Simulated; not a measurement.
Start of a relaxation of fcc Al (0 0 1) on ceria (0 0 1) (film strained to the substrate, started from cuts of the bulks and a machine-learned relaxation; slabs Ce5O12 and Al12, which can lie off the formulas), prepared with a machine-learned potential:

```
CELL_PARAMETERS angstrom
      3.86398     0.00000    -0.02244
      0.00000     3.86398     0.03144
     -1.44941    -0.73985    27.62157
ATOMIC_POSITIONS crystal
  Ce 0.03703 0.06166 0.18255
  Ce 0.49301 0.55181 0.08608
  Ce 0.12790 0.07508 0.37769
  Ce 0.58391 0.56856 0.28006
  Ce 0.66737 0.58587 0.47421
  O  0.51211 0.05642 0.12908
  O  0.01168 0.55656 0.12900
  O  0.96592 0.54124 0.02412
  O  0.46172 0.03868 0.02441
  O  0.60759 0.07242 0.33023
  O  0.10706 0.57157 0.33029
  O  0.06084 0.56573 0.22987
  O  0.56005 0.06498 0.22984
  O  0.68172 0.09205 0.53591
  O  0.17952 0.58893 0.53583
  O  0.14967 0.57993 0.43108
  O  0.65099 0.07948 0.43111
  Al 0.95194 0.74401 0.66017
  Al 0.45787 0.24678 0.66590
  Al 0.42768 0.86602 0.57950
  Al 0.96881 0.32501 0.58048
  Al 0.02863 0.77671 0.81824
  Al 0.52937 0.27799 0.81996
  Al 0.49579 0.76886 0.74194
  Al 0.99414 0.26859 0.74013
  Al 0.17227 0.80561 0.97969
  Al 0.71441 0.26371 0.98076
  Al 0.55385 0.76692 0.89967
  Al 0.05463 0.26943 0.89460
```

Computed with PBE (plane waves to 420 eV, PAW). Scalar-relativistic, without spin–orbit coupling; the runs are not spin-polarised; cerium has no Hubbard term. Its k-point mesh 8×8×1, Fermi–Dirac width 0.05 eV.

Held fixed: cell quantities a, b, gamma; free forces relaxed under 0.04 eV/Å.

Task: What does it relax into, and how much energy is released?

Result: The energy falls by 0.610 eV, and the end has space group P1.

```
CELL_PARAMETERS angstrom
      3.86379     0.00027    -0.04421
      0.00030     3.86354     0.06612
     -1.60825    -0.48741    27.06719
ATOMIC_POSITIONS crystal
  Ce 0.01070 0.05361 0.18029
  Ce 0.46105 0.55292 0.08128
  Ce 0.10998 0.05441 0.37988
  Ce 0.56052 0.55415 0.28008
  Ce 0.65885 0.55449 0.47889
  O  0.48332 0.05324 0.12549
  O  0.98316 0.55329 0.12550
  O  0.92744 0.55171 0.01715
  O  0.42744 0.05184 0.01713
  O  0.58602 0.05438 0.33140
  O  0.08603 0.55432 0.33139
  O  0.03503 0.55395 0.22877
  O  0.53499 0.05393 0.22877
  O  0.68931 0.05289 0.54303
  O  0.18938 0.55285 0.54302
  O  0.13698 0.55454 0.43467
  O  0.63708 0.05437 0.43467
  Al 0.99765 0.80106 0.66398
  Al 0.49943 0.30291 0.66400
  Al 0.45583 0.80850 0.58754
  Al 0.96700 0.29742 0.58753
  Al 0.07633 0.80133 0.81866
  Al 0.57660 0.30103 0.81865
  Al 0.53754 0.80153 0.74152
  Al 0.03780 0.30122 0.74151
  Al 0.14947 0.80718 0.97265
  Al 0.66065 0.29608 0.97262
  Al 0.61507 0.79979 0.89619
  Al 0.11682 0.30165 0.89617
```
